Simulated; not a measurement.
Ti on a W site (surface) in a 3x3 cell of the 1x1 (110) surface of bcc W

Calculation: PBE (plane waves to 420 eV, PAW).

Slab: 36 atoms, 6.6 Å thick at the start (thin: gaps and levels are the slab's own); k 4x4x1, smearing 0.1 eV, dipole-corrected; 9 atoms held, the rest relaxed; symmetry of the start imposed; no spin, no spin-orbit, no U.

```json
{
  "formation energy against hcp Ti, bcc W": "-0.96 eV",
  "work_function_of_the_top_face": "4.75 eV",
  "change_of_the_work_function": "-0.065 eV",
  "change_of_the_step_from_the_bottom_to_the_top_vacuum_level_against_the_clean_slab": "-0.051 eV",
  "energy_released_by_relaxation": "0.093 eV",
  "outward_move_of_the_Ti_atom": "0.11 Å"
}
```
